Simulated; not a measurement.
# α-phase Li3N: smallest direct gap on the k points sampled by level of theory

No measured value is used here.

```csv
level (code),value (eV)
LDA,1.36
BLYP,1.56
PBE,…
PBEsol,1.23
RPBE,1.24
r²SCAN,1.65
G0W0@HSE06,…
```

Fill in the missing entries.


- PBE, value (eV): 1.26
- G0W0@HSE06, value (eV): 2.83 ± 0.005

At these levels the smallest gap is indirect and lower: LDA 1.14, BLYP 1.35, PBE 1.05, PBEsol 1.02, RPBE 1.04, r²SCAN 1.43, G0W0@HSE06 2.62 eV. Computed values are for a static lattice.  A ± on a computed value is a rough bar: the spread of its extrapolation, a floor set from checks against published values, or a statistical error. G0W0@HSE06: GW on a hybrid start was not checked against another program. Values are at the measured cell. Cutoffs differ between the levels. The program's density-functional and Hartree–Fock values are scalar-relativistic unless marked +SOC, with PAW data made under PBE.
